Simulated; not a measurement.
**A computed series for HfSi2: response to strain**

The parent structure is HfSi2 (space group Cmcm, No. 63; a = 3.650 Å, b = 14.350 Å, c = 3.635 Å). Axes: x, y, z lie along a, b, c of the conventional cell.

Strains are applied to the cell and any free atomic positions relax; under biaxial strain the out-of-plane vector relaxes too.

All numbers come from plane-wave PAW DFT at the PBEsol level (unnamed code 420 eV), no spin-orbit coupling.

Candidates:
(a) strain tensor (xx, yy, zz, yz, xz, xy) = (−1.73, −2.01, −2.60, −1.90, −0.23, +0.12) %
(b) biaxial strain +2.12 %, plane normal [001], relaxed out of plane
(c) isotropic strain −2.96 %

Notes on the quantities. energy relative to the base: free energy F.

Problem. Order them by energy relative to the base, lowest first.

Solution. (b) biaxial strain +2.12 %, plane normal [001], relaxed out of plane (+11 meV/atom), (a) strain tensor (xx, yy, zz, yz, xz, xy) = (−1.73, −2.01, −2.60, −1.90, −0.23, +0.12) % (+42 meV/atom), (c) isotropic strain −2.96 % (+61 meV/atom)

Without a gap, meshes like the base's 13×13×13 leave anisotropic stresses uncertain by several tenths of a GPa, and small strain energies with them. Whether these cells are dynamically stable was not tested. The final runs are not spin-polarised.
